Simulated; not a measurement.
A structure of Co-slab on TaS2-1T (a run towards one local minimum of the spacing) (layers strained to one cell; started ferromagnetic) off equilibrium:

```
CELL_PARAMETERS angstrom
      6.69066     0.00000     0.00000
     -3.34533     5.79428     0.00000
      0.00000     0.00000    29.70200
ATOMIC_POSITIONS crystal
  S  0.32989 0.16493 0.31554
  S  0.33333 0.66667 0.32083
  S  0.83507 0.16496 0.31554
  S  0.83504 0.67011 0.31554
  Ta 0.00000 0.00000 0.36901
  Ta 0.97838 0.49024 0.36817
  Ta 0.51185 0.02161 0.36817
  Ta 0.50976 0.48814 0.36817
  S  0.16778 0.33606 0.41997
  S  0.16828 0.83222 0.41997
  S  0.66667 0.33333 0.42684
  S  0.66394 0.83172 0.41997
  Co 0.00000 0.00000 0.48738
  Co 0.14426 0.42333 0.49069
  Co 0.27907 0.85574 0.49069
  Co 0.43325 0.29413 0.48975
  Co 0.57667 0.72093 0.49069
  Co 0.70587 0.13912 0.48975
  Co 0.86088 0.56675 0.48975
  Co 0.95028 0.18729 0.55395
  Co 0.09608 0.61749 0.55470
  Co 0.23702 0.04972 0.55395
  Co 0.38251 0.47859 0.55470
  Co 0.52141 0.90392 0.55470
  Co 0.66667 0.33333 0.55436
  Co 0.81271 0.76298 0.55395
  Co 0.00000 0.00000 0.62211
  Co 0.14286 0.42857 0.62225
  Co 0.28571 0.85714 0.62225
  Co 0.42857 0.28571 0.62225
  Co 0.57143 0.71429 0.62225
  Co 0.71429 0.14286 0.62225
  Co 0.85714 0.57143 0.62225
  Co 0.95238 0.19048 0.68680
  Co 0.09524 0.61905 0.68682
  Co 0.23809 0.04762 0.68680
  Co 0.38095 0.47619 0.68682
  Co 0.52381 0.90476 0.68682
  Co 0.66667 0.33333 0.68683
  Co 0.80952 0.76190 0.68680
```
Starting moments (μB, in the order of the record's atoms S S S S Ta Ta Ta Ta S S S S Co Co Co Co Co Co Co Co Co Co Co Co Co Co Co Co Co Co Co Co Co Co Co Co Co Co Co Co): 0.0 0.0 0.0 0.0 0.0 0.0 0.0 0.0 0.0 0.0 0.0 0.0 1.7 1.7 1.7 1.7 1.7 1.7 1.7 1.7 1.7 1.7 1.7 1.7 1.7 1.7 1.7 1.7 1.7 1.7 1.7 1.7 1.7 1.7 1.7 1.7 1.7 1.7 1.7 1.7.

The numbers are results of PBE+D3(BJ) (plane waves to 420 eV, PAW), not measurements. Spin–orbit coupling is left out; the geometry lies near a switch of the D3 term's coordination numbers. Its k-point mesh 6×6×1, Fermi–Dirac width 0.05 eV. A dipole correction is on.

Question: What forces act on the atoms (eV/Å, in the order given)?

Answer: 
```
atom      Fx      Fy      Fz
----  ------  ------  ------
S1    -0.001  -0.004  -0.016
S2     0.000   0.000  -0.020
S3     0.004   0.001  -0.016
S4    -0.003   0.003  -0.016
Ta5    0.000   0.000   0.030
Ta6    0.005   0.000   0.019
Ta7   -0.002  -0.005   0.019
Ta8   -0.003   0.004   0.019
S9     0.005   0.010  -0.008
S10    0.007  -0.009  -0.008
S11    0.000   0.000  -0.008
S12   -0.011  -0.001  -0.008
Co13   0.000   0.000   0.020
Co14   0.002  -0.002  -0.007
Co15  -0.002  -0.001  -0.007
Co16  -0.004   0.004   0.003
Co17   0.001   0.003  -0.007
Co18  -0.001  -0.005   0.003
Co19   0.005   0.001   0.003
Co20  -0.004   0.006   0.002
Co21   0.002  -0.002  -0.001
Co22   0.007   0.000   0.002
Co23   0.001   0.003  -0.001
Co24  -0.003  -0.001  -0.001
Co25   0.000   0.000  -0.011
Co26  -0.003  -0.006   0.002
Co27   0.000   0.000   0.001
Co28  -0.017  -0.060   0.002
Co29  -0.044   0.045   0.002
Co30   0.011  -0.022   0.001
Co31   0.061   0.015   0.002
Co32   0.014   0.021   0.001
Co33  -0.025   0.001   0.001
Co34   0.000  -0.010   0.001
Co35   0.004   0.000   0.000
Co36  -0.008   0.005   0.001
Co37  -0.002   0.004   0.000
Co38  -0.002  -0.004   0.000
Co39   0.000   0.000   0.000
Co40   0.009   0.005   0.001
```
